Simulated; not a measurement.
A self-consistent single point of TiZn₃ (P4mm, 4 atoms in the cell) with the unnamed code.

Method of the run: LDA (PW92), default PAW files made with PBE (plane waves; the unnamed code).

```
CELL_PARAMETERS angstrom
      3.86919     0.00000     0.00000
      0.00000     3.86919     0.00000
      0.00000     0.00000     3.86919
ATOMIC_POSITIONS crystal
  Ti 0.00000 0.00000 0.01292
  Zn 0.00000 0.50000 0.50000
  Zn 0.50000 0.00000 0.50000
  Zn 0.50000 0.50000 0.00000
```

Reference input (self-consistent single point, DFT, LDA (PW92), plane waves, default PAW files made with PBE): basis.ecutwfc = 420 eV; kpoints.mp_grid.grid = 9 9 9; hamiltonian.xc = lda; hamiltonian.pseudopotentials = {kind: paw} (the program's default PAW files); scf.occupations.method = fermi_dirac; scf.occupations.width = 0.1 eV. This run's input differs from it in these lines:

Unnamed-code input:
```diff
@@ -14,3 +14,3 @@
 kpoints:
-  mp_grid: { grid: [9, 9, 9] }
+  mp_grid: { grid: [6, 6, 6] }
 hamiltonian:
@@ -19,3 +19,3 @@
 scf:
-  occupations: { method: fermi_dirac, width: 0.1 }
+  occupations: { method: tetrahedron }
 output:
```

Output, abridged:

```
SCF iter   1: F=—  HF=-12189.965844 eV  |F-HF|=—  |Δ(HF+E_count)|=         —  Δρ=1.20e-2  dr2=1.17e-1  ethr=1.77e-3  ⟨swp⟩=6.0  Hψ=5229  notcnv=0
all-band conjugate gradients solve this SCF's bands
preconditioner: auto → Kerker (q_TF=auto, 2.644 Å⁻¹)
SCF iter   2: F=—  HF=-12189.948115 eV  |F-HF|=—  |Δ(HF+E_count)|=   1.77e-2  Δρ=3.37e-3  dr2=5.18e-3  ethr=2.45e-4  ⟨swp⟩=2.9  Hψ=1938  notcnv=0  defer=19
SCF iter   3: F=—  HF=-12189.946745 eV  |F-HF|=—  |Δ(HF+E_count)|=   1.37e-3  Δρ=1.80e-3  dr2=2.30e-3  ethr=1.08e-5  ⟨swp⟩=3.0  Hψ=2392  notcnv=0  defer=19
   [... lines left out ...]
SCF iter   7: F=—  HF=-12189.945989 eV  |F-HF|=—  |Δ(HF+E_count)|=   5.70e-6  Δρ=1.82e-5  dr2=2.00e-7  ethr=1.49e-8  ⟨swp⟩=3.0  Hψ=1711  notcnv=0  defer=19
SCF iter   8: F=-12189.945987 eV  HF=-12189.945987 eV  |F-HF|=3.11e-8  |Δ(HF+E_count)|=   1.56e-6  Δρ=7.31e-6  dr2=2.40e-8  ethr=2.08e-10  ⟨swp⟩=5.4  Hψ=4518  notcnv=0
the band table was not solved further: it holds the bands as the self-consistency loop left them (on a frozen-density pass, as that pass's own solve left …
SCF 1 converged in 8 iterations: F = -12189.945987 eV  dr2 = 2.40e-8
Stability not checked (fill_not_monotonic)
Free energy (F): -12189.945987 eV
Internal energy: -12189.943825 eV  (E = F + TS)
E sigma→0 (E₀):  -12189.945987 eV
Entropy (-TS):   -0.002162 eV (-0.541 meV/atom)
Fermi energy:    12.012338 eV
--- Forces (eV/Å), atoms counted from 1 ---
  atom   1  Ti     0.00000000     0.00000000    -0.39118758
  atom   2  Zn    -0.00000000     0.00000000     0.17265639
  atom   3  Zn     0.00000000     0.00000000     0.17265639
  atom   4  Zn    -0.00000000     0.00000000     0.04586945
--- Stress (GPa, compression-positive) ---
       -5.569400       0.000000      -0.000000
        0.000000      -5.569400       0.000000
       -0.000000       0.000000      -5.684888
  P = ⅓ Tr σ = -5.6079 GPa (-56.079 kbar)
  The stress holds the Pulay correction. Without it, at fixed plane waves, as pw.x and ABINIT print it: P = -5.6748 GPa
```

The run converged in 8 iterations. Against the reference run the free energy goes up by 8.6 meV/atom, the pressure goes from -5.41 to -5.61 GPa and the largest force goes from 0.410 to 0.391 eV/Å. The reference's free energy holds an entropy term (-TS) of -25.4 meV/atom, this run's only -0.5 meV/atom. That raises the free energy, and a lower internal energy in this run offsets part of the rise. The changes in energy, pressure and force all mix the coarser mesh with the change of occupations, and in a metal the forces and stress under tetrahedron occupations need not agree with the energy.

The starting cell comes from a database of computed structures (which also holds hypothetical and non-ambient phases and stackings), without a prior relaxation at this level. Its lattice was rescaled by up to half a per cent. One atom was moved a little off its site on purpose. Spin polarisation is off. With a pressure of about -6 GPa the cell is away from its equilibrium volume at this level. The unnamed code's pressure includes its estimate of the finite-basis (Pulay) stress.
